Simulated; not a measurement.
**Response to strain in CsSnI3**

Take CsSnI3 in the cubic perovskite structure (space group Pm-3m, No. 221; a = 6.131 Å) as the base. Axes: x, y, z lie along the cube axes.

Strains are applied to the cell and any free atomic positions relax; under biaxial strain the out-of-plane vector relaxes too.

The values are results of PBEsol (PAW, no spin-orbit coupling), not measurements.

Notes on the quantities. pressure: mean of the normal stresses, compression positive; energy relative to the base: free energy F.

| variant | band gap | out-of-plane strain | pressure | energy relative to the base |
|---|---|---|---|---|
| base | 0.10 eV | – | 0.00 GPa | 0 meV/atom |
| biaxial strain +0.60 %, plane normal [001], relaxed out of plane | 0.13 eV | -0.12 % | -0.18 GPa | +0.5 meV/atom |
| biaxial strain +1.20 %, plane normal [001], relaxed out of plane | 0.16 eV | -0.25 % | -0.36 GPa | +1.9 meV/atom |
| biaxial strain +1.80 %, plane normal [001], relaxed out of plane | 0.19 eV | -0.38 % | -0.51 GPa | +4.2 meV/atom |
| biaxial strain +2.40 %, plane normal [001], relaxed out of plane | 0.22 eV | -0.50 % | -0.66 GPa | +7.3 meV/atom |
| biaxial strain +3.00 %, plane normal [001], relaxed out of plane | 0.24 eV | -0.62 % | -0.79 GPa | +11 meV/atom |

Spin-orbit coupling, missing from the scalar runs, can matter with I. No phonon test of stability was made. Many cubic perovskites are stable only at high temperature; tilts and polar distortions were not tested. A zero or small gap of CsSnI3 can be the functional's error rather than a property of the material.
